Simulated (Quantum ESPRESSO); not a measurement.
## Quantum ESPRESSO run on RuSe₂ (Pa-3, 12 atoms in the cell): self-consistent single point

Method: LDA (PZ), GBRV 1.5 ultrasoft (LDA) pseudopotentials (plane waves; Quantum ESPRESSO 7.5).

The input file:

```fortran
&CONTROL
 calculation = 'scf'
 prefix = 'scf'
 outdir = './tmp'
 pseudo_dir = './'
 tprnfor = .true.
 tstress = .true.
/
&SYSTEM
 ibrav = 0
 nat = 12
 ntyp = 2
 ecutwfc = 40
 ecutrho = 320
 occupations = 'smearing'
 smearing = 'gauss'
 degauss = 0.00147
/
&ELECTRONS
 conv_thr = 1.0e-11
/
ATOMIC_SPECIES
Ru   101.0700  ru_lda_v1.2.uspp.F.UPF
Se    78.9710  se_lda_v1.uspp.F.UPF
ATOMIC_POSITIONS {crystal}
Ru    0.0000000000    0.5000000000    0.5000000000
Ru    0.5000000000    0.5000000000    0.0000000000
Ru    0.5000000000    0.0000000000    0.5000000000
Ru    0.0000000000    0.0000000000    0.0000000000
Se    0.3805800000    0.1194200000    0.8805800000
Se    0.6194200000    0.8805800000    0.1194200000
Se    0.1194200000    0.8805800000    0.3805800000
Se    0.8805800000    0.1194200000    0.6194200000
Se    0.8805800000    0.3805800000    0.1194200000
Se    0.1194200000    0.6194200000    0.8805800000
Se    0.6194200000    0.6194200000    0.6194200000
Se    0.3805800000    0.3805800000    0.3805800000
K_POINTS {automatic}
3 3 3  0 0 0
CELL_PARAMETERS {angstrom}
   5.8504060000     0.0000000000     0.0000000000
   0.0000000000     5.8504060000     0.0000000000
   0.0000000000     0.0000000000     5.8504060000
```

The program printed (abridged):

```
     Message from routine setup:
     using ibrav=0 with symmetry is DISCOURAGED, use correct ibrav instead
     G-vector sticks info
     --------------------
     sticks:   dense  smooth     PW     G-vecs:    dense   smooth      PW
     Sum        3125    1565    437               131059    46297    6763

     bravais-lattice index     =            0
     lattice parameter (alat)  =      11.0557  a.u.
     unit-cell volume          =    1351.3088 (a.u.)^3
     number of atoms/cell      =           12
     number of atomic types    =            2
     number of electrons       =       112.00
     number of Kohn-Sham states=           67
     kinetic-energy cutoff     =      40.0000  Ry
     charge density cutoff     =     320.0000  Ry
     scf convergence threshold =      1.0E-11
     mixing beta               =       0.7000
     number of iterations used =            8  plain     mixing
     Exchange-correlation= SLA  PZ   NOGX NOGC
                           (   1   1   0   0   0   0   0)

     crystal axes: (cart. coord. in units of alat)
               a(1) = (   1.000000   0.000000   0.000000 )
               a(2) = (   0.000000   1.000000   0.000000 )
               a(3) = (   0.000000   0.000000   1.000000 )

     reciprocal axes: (cart. coord. in units 2 pi/alat)
               b(1) = (  1.000000  0.000000  0.000000 )
               b(2) = (  0.000000  1.000000  0.000000 )
               b(3) = (  0.000000  0.000000  1.000000 )

     ./ru_lda_v1.2.uspp.F.UPF
     Pseudo is Ultrasoft + core correction, Zval = 16.0
     Using radial grid of  967 points,  6 beta functions with:
     Q(r) pseudized with  8 coefficients,  rinner =    1.300   1.300   1.300
                                                       1.300   1.300

     ./se_lda_v1.uspp.F.UPF
     Pseudo is Ultrasoft + core correction, Zval =  6.0
     Using radial grid of  877 points,  6 beta functions with:
   [... lines left out ...]
         7        Se     tau(   7) = (   0.1194200   0.8805800   0.3805800  )
         8        Se     tau(   8) = (   0.8805800   0.1194200   0.6194200  )
         9        Se     tau(   9) = (   0.8805800   0.3805800   0.1194200  )
        10        Se     tau(  10) = (   0.1194200   0.6194200   0.8805800  )
        11        Se     tau(  11) = (   0.6194200   0.6194200   0.6194200  )
        12        Se     tau(  12) = (   0.3805800   0.3805800   0.3805800  )

     number of k points=     4  Gaussian smearing, width (Ry)=  0.0015
                       cart. coord. in units 2pi/alat
        k(    1) = (   0.0000000   0.0000000   0.0000000), wk =   0.0740741
        k(    2) = (   0.0000000   0.0000000   0.3333333), wk =   0.4444444
        k(    3) = (   0.0000000   0.3333333   0.3333333), wk =   0.8888889
        k(    4) = (   0.3333333   0.3333333   0.3333333), wk =   0.5925926

     Dense  grid:   131059 G-vectors     FFT dimensions: (  64,  64,  64)

     Smooth grid:    46297 G-vectors     FFT dimensions: (  48,  48,  48)

     Initial potential from superposition of free atoms

     starting charge     107.9995, renormalised to     112.0000

     negative rho (up, down):  2.865E-01 0.000E+00
     Self-consistent Calculation

     iteration #  1     ecut=    40.00 Ry     beta= 0.70
     Davidson diagonalization with overlap
     ethr =  1.00E-02,  avg # of iterations =  2.0

     negative rho (up, down):  2.848E-01 0.000E+00

     total energy              =   -1122.19410252 Ry
     estimated scf accuracy    <       2.75871306 Ry

     iteration #  2     ecut=    40.00 Ry     beta= 0.70
     Davidson diagonalization with overlap
     ethr =  2.46E-03,  avg # of iterations =  3.5

     negative rho (up, down):  2.830E-01 0.000E+00

     total energy              =   -1121.58176752 Ry
     estimated scf accuracy    <      13.52172574 Ry

     iteration #  3     ecut=    40.00 Ry     beta= 0.70
     Davidson diagonalization with overlap
     ethr =  2.46E-03,  avg # of iterations =  3.2

     negative rho (up, down):  2.821E-01 0.000E+00

     total energy              =   -1123.70186793 Ry
     estimated scf accuracy    <       0.03104897 Ry

   [... 6 blocks of this kind left out ...]

     iteration # 10     ecut=    40.00 Ry     beta= 0.70
     Davidson diagonalization with overlap
     ethr =  6.48E-12,  avg # of iterations =  2.8

     negative rho (up, down):  2.851E-01 0.000E+00

     total energy              =   -1123.71001412 Ry
     estimated scf accuracy    <          1.2E-09 Ry

     iteration # 11     ecut=    40.00 Ry     beta= 0.70
     Davidson diagonalization with overlap
     ethr =  1.09E-12,  avg # of iterations =  3.5

     negative rho (up, down):  2.851E-01 0.000E+00
     End of self-consistent calculation

          k = 0.0000 0.0000 0.0000 (  5743 PWs)   bands (ev):

   -58.8175 -58.8168 -58.8168 -58.8168 -29.0338 -29.0338 -29.0338 -29.0260
   -29.0260 -29.0239 -29.0239 -29.0239 -28.7855 -28.7820 -28.7820 -28.7820
    -3.2230  -1.6038  -1.6038  -1.6038   0.4008   0.4008   0.4008   1.4306
     6.3271   6.3271   6.3271   7.8223   7.8223   7.8223   7.9640   7.9640
     7.9640   8.6433   8.6433   8.7054   8.7054   8.9294   8.9294   8.9294
     9.1069  10.9794  10.9794  10.9794  11.2826  11.2826  11.2826  11.8586
    11.8586  12.0537  12.0537  12.0537  12.3677  12.3677  12.3677  12.4016
    13.1087  14.8573  14.8573  14.8573  15.4740  15.4740  15.4740  17.4665
    17.4665  17.4665  18.0373

          k = 0.0000 0.0000 0.3333 (  5774 PWs)   bands (ev):

   -58.8173 -58.8170 -58.8168 -58.8168 -29.0321 -29.0321 -29.0319 -29.0280
   -29.0256 -29.0256 -29.0255 -29.0244 -28.7847 -28.7829 -28.7821 -28.7821
    -2.8659  -2.0537  -1.4976  -1.4892   0.3562   0.3870   0.4693   0.9586
     6.3219   6.3811   6.5617   7.0943   7.1359   7.6049   8.0600   8.1789
     8.2736   8.3773   8.3940   8.6244   9.0424   9.0735   9.5472   9.7202
     9.9571  10.0377  10.4887  10.7901  11.4659  11.5543  11.8733  11.9599
    12.0054  12.0318  12.0706  12.2037  12.3052  12.5318  12.6341  12.7683
    14.1673  14.5192  15.0039  15.1063  15.1949  15.3885  15.8527  16.0684
    16.7679  16.9454  17.1755

   [... 2 blocks of this kind left out ...]

     the Fermi energy is    12.9562 ev

!    total energy              =   -1123.71001412 Ry
     estimated scf accuracy    <          4.1E-12 Ry
     smearing contrib. (-TS)   =      -0.00000000 Ry
     internal energy E=F+TS    =   -1123.71001412 Ry

     The total energy is F=E-TS. E is the sum of the following terms:
     one-electron contribution =    -312.82930987 Ry
     hartree contribution      =     217.61109974 Ry
     xc contribution           =    -338.76316145 Ry
     ewald contribution        =    -689.72864254 Ry

     convergence has been achieved in  11 iterations

     negative rho (up, down):  2.851E-01 0.000E+00

     Forces acting on atoms (cartesian axes, Ry/au):

     atom    1 type  1   force =     0.00000000   -0.00000000    0.00000000
     atom    2 type  1   force =     0.00000000    0.00000000   -0.00000000
     atom    3 type  1   force =    -0.00000000    0.00000000    0.00000000
     atom    4 type  1   force =    -0.00000000    0.00000000    0.00000000
     atom    5 type  2   force =    -0.00763412    0.00763412   -0.00763412
     atom    6 type  2   force =     0.00763412   -0.00763412    0.00763412
     atom    7 type  2   force =     0.00763412   -0.00763412   -0.00763412
     atom    8 type  2   force =    -0.00763412    0.00763412    0.00763412
     atom    9 type  2   force =    -0.00763412   -0.00763412    0.00763412
     atom   10 type  2   force =     0.00763412    0.00763412   -0.00763412
     atom   11 type  2   force =     0.00763412    0.00763412    0.00763412
     atom   12 type  2   force =    -0.00763412   -0.00763412   -0.00763412

     Total force =     0.037399     Total SCF correction =     0.000001

     negative rho (up, down):  2.851E-01 0.000E+00
          total   stress  (Ry/bohr**3)                   (kbar)     P=       27.66
   0.00018802   0.00000000   0.00000000           27.66        0.00        0.00
   0.00000000   0.00018802   0.00000000            0.00       27.66        0.00
   0.00000000   0.00000000   0.00018802            0.00        0.00       27.66

   JOB DONE.
```

The run converged in 11 iterations.

The starting cell comes from a database of computed structures (which also holds hypothetical and non-ambient phases and stackings), without a prior relaxation at this level. Its lattice was rescaled by a random factor within 2.5 % of one.

Cost on one core of a shared machine: roughly 80 s.
